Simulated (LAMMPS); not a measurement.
Symmetric tilt boundaries about [11-2] in Ag (fcc) at 0 K, each the lowest of many starting structures.

Model: classical force field (static), pair style eam, the elements' _u3.eam files (universal-3 set of Foiles, Baskes and Daw) (LAMMPS).

```json
[
 {"rotation (°)": "34.0", "energy": "0.671 J/m²", "Σ": "35", "excess volume": "0.39 Å", "plane": "(11 5 8)"},
 {"rotation (°)": "63", "energy": "0.667 J/m²", "Σ": "11", "excess volume": "0.38 Å", "plane": "(714)"},
 {"rotation (°)": "78.5", "energy": "0.696 J/m²", "Σ": "15", "excess volume": "0.42 Å", "plane": "(201)"},
 {"rotation (°)": "102", "energy": "0.517 J/m²", "Σ": "5", "excess volume": "0.35 Å", "plane": "(5-12)"}
]
```
